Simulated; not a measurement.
**Point defect S on the Si site (S_Si) in silicon**

These are PBE, PAW (plane waves to 420 eV) values and carry that method's errors. Cell: 216 sites, 3×3×3 repeats of a cell of 8 atoms; final energies on a 2×2×2 shifted mesh. Site at the start: the Si site. Finite-size correction: monopole term and site-potential alignment. Dielectric constants: PBE linear response of the host. Host gap at this level: 0.61 eV. A cell of this size leaves errors of a few tenths of an eV. PBE underestimates the host's gap, which shifts levels and can delocalise carriers. Spin–orbit coupling is left out. Each state is the lowest found from its start.

Formation energies E_f are given with the Fermi level at the valence-band maximum. Chemical conditions: impurity bounded by its compound with the host (Δμ(Si) = 0.00 eV, Δμ(S) = -1.03 eV, bounded by SiS2 (Ibam); only phases computed here count, gases as isolated molecules at 0 K). Reference phases: S: S8 molecule in a box, Si: silicon.

Charges with a result: +2, +1, 0, −1. Others weren't obtained, and one of them could lie lower, also by skipping a charge.

```json
[
 {"charge": "+2", "moment (μB)": "not spin-polarised", "point group": "Td", "largest move off a lattice site (Å)": "0.08", "image correction with alignment (eV)": "0.37", "E_f, impurity bounded by its compound with the host (eV)": "1.75"},
 {"charge": "+1", "moment (μB)": "1.0", "point group": "Td", "largest move off a lattice site (Å)": "0.10", "image correction with alignment (eV)": "0.10", "E_f, impurity bounded by its compound with the host (eV)": "1.87"},
 {"charge": "0", "moment (μB)": "not spin-polarised", "point group": "Td", "largest move off a lattice site (Å)": "0.11", "image correction with alignment (eV)": "0.00", "E_f, impurity bounded by its compound with the host (eV)": "2.29"},
 {"charge": "−1*", "moment (μB)": "quenched", "point group": "–", "largest move off a lattice site (Å)": "0.12", "image correction with alignment (eV)": "–", "E_f, impurity bounded by its compound with the host (eV)": "–"}
]
```

* At this level the carrier isn't localised at the defect: at charge −1 electrons occupy the conduction band. Such a state is shallow or no state of the defect, and this cell gives it no level.

Point groups are those of the whole cell at tolerances of 0.03 and 0.1 Å ("near" where only the looser one holds); none is given for unsettled states.

Starting moments that weren't kept: charge −1 began with 1 μB and ended with 0.0.

Transition levels above the valence-band maximum: ε(+2/+1) = 0.12 eV; ε(+1/0) = 0.42 eV. On the lower envelope of the bound states, inside the gap: (+2/+1) at 0.12 eV; (+1/0) at 0.42 eV.

All states together cost about 4 core-hours (a rough figure).
